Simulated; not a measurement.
**HfS₃ (P2₁/m, No. 11, 8 atoms in the cell; start mp-9922)**

The numbers are results of LDA (plane waves, PAW), not measurements.

Run with plane-wave cutoff 520 eV, 8×10×4 k mesh (along the axes of the cell as run), Fermi–Dirac smearing 0.01 eV, scalar-relativistic PAW data made under PBE.

Cell (relaxed at this level):

```
CELL_PARAMETERS angstrom
      4.97404     0.00000     0.01768
      0.00000     3.53772     0.00000
     -1.13701     0.00000     8.72542
ATOMIC_POSITIONS crystal
  Hf 0.28485 0.75000 0.65704
  Hf 0.71515 0.25000 0.34296
  S  0.88375 0.75000 0.16674
  S  0.11625 0.25000 0.83326
  S  0.23767 0.25000 0.44529
  S  0.76233 0.75000 0.55471
  S  0.53524 0.25000 0.83090
  S  0.46476 0.75000 0.16910
```

For HfS₃ (P2₁/m, No. 11, 8 atoms in the cell; start mp-9922), the band gap comes out as 0.76 eV and the smallest direct gap on the k points sampled comes out as 0.90 eV. The direct gap at Γ comes out as 0.91 eV.

Spin–orbit coupling is not included.

Static lattice: no zero-point or thermal effects.

A start named mp-… is a Materials Project structure, which need not be a measured phase.
